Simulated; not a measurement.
System: antifluorite Li2Se. Method: G0W0@PBEsol (plane waves, hard PAW, contour deformation, complete-basis limit).

Run with largest k mesh 8×8×8 (not extrapolated in the mesh).

The cell has the measured lattice: a = b = c = 6.005 Å, α = β = γ = 90.00°.

Problem. Estimate the band gap that the calculation returns.

Solution. 
- band gap = 4.59 eV (indirect)

Note: cell and atoms aren't relaxed at this level; the gap holds a correction of +0.27 eV to the complete basis.

Spin–orbit coupling is not included.

The computed numbers hold no vibrational or temperature effects.

It cost around 2.0 core-hours (rough) of CPU time.

The program is a first-principles code.
